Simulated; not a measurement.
Lattice thermal conductivity (direction average) of SiO2 (rutile, P4_2/mnm) from the phonon Boltzmann equation with three-phonon and isotope scattering, DFT at the PBEsol level; third-order constants from a 72-atom supercell out to 3.9 Å, harmonic mesh 4×4×6, k mesh 8×8×12, scattering mesh 13×13×19. Another polymorph of this substance is known too; which is more stable was not tested here. Unless called populations, κ holds the coherence term between modes besides the Boltzmann populations.

```json
[
 {"T (K)": "250", "κ (W/m/K)": "?"},
 {"T (K)": "300", "κ (W/m/K)": "81.0"},
 {"T (K)": "400", "κ (W/m/K)": "55.5"},
 {"T (K)": "500", "κ (W/m/K)": "42.9"},
 {"T (K)": "600", "κ (W/m/K)": "35.2"},
 {"T (K)": "800", "κ (W/m/K)": "26.2"},
 {"T (K)": "1000", "κ (W/m/K)": "21.1"}
]
```

Problem. Fit a power law y = A x^b to κ (y) against T (x) over the rows shown, predict the withheld row, and say how far to trust it.

Solution. With u = ln x and v = ln y, the means are 6.317 and 3.674, Σ(u−ū)(v−v̄) = -1.090 and Σ(u−ū)² = 0.9830, so the slope is -1.11 and the intercept 10.68. The largest residual of the fit is 3.2. At x = 250 it predicts 95.2; the computed value is 107, so the extrapolation misses by -11.8 (-11.0 %). The form of the fit is imposed, not derived, and one withheld row is a single test of it.

The result is for a perfect infinite crystal and omits four-phonon processes.

The crystal is held in this phase throughout; melting and phase transitions are not modelled.

The PAW data sets were generated under PBE and serve the other functionals too.
